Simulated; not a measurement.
# 4 layers of SnSe2, started at antiparallel, shifted by (2/3,1/3) (SnSe2 octahedral (1T); facing atoms over hollows or bridges)

Method: PBE+D3(BJ) (plane waves to 420 eV, PAW). Scalar-relativistic, without spin–orbit coupling. Its k-point mesh 9×9×1, Fermi–Dirac width 0.01 eV. A dipole correction is on.

- gap between facing atomic planes = 2.82, 2.83, 2.83 Å
- step of the vacuum level across the stack (top less bottom) = +0.09 eV
- PBE gap over the mesh and listed points off it = 0.41 eV, indirect (lowest direct gap 0.69 eV)
- valence and conduction edges under the vacuum level of the lower face = 5.80 and 5.39 eV

```
CELL_PARAMETERS angstrom
      3.82388     0.00000     0.00000
     -1.91194     3.31158     0.00000
      0.00000     0.00000    40.02000
ATOMIC_POSITIONS crystal
  Se 0.66667 0.33333 0.23399
  Sn 0.00000 0.00000 0.27392
  Se 0.33333 0.66667 0.31402
  Se 0.00000 0.00000 0.38456
  Sn 0.66667 0.33333 0.42452
  Se 0.33333 0.66667 0.46462
  Se 0.66667 0.33333 0.53532
  Sn 0.00000 0.00000 0.57527
  Se 0.33333 0.66667 0.61538
  Se 0.00000 0.00000 0.68611
  Sn 0.66667 0.33333 0.72614
  Se 0.33333 0.66667 0.76615
```
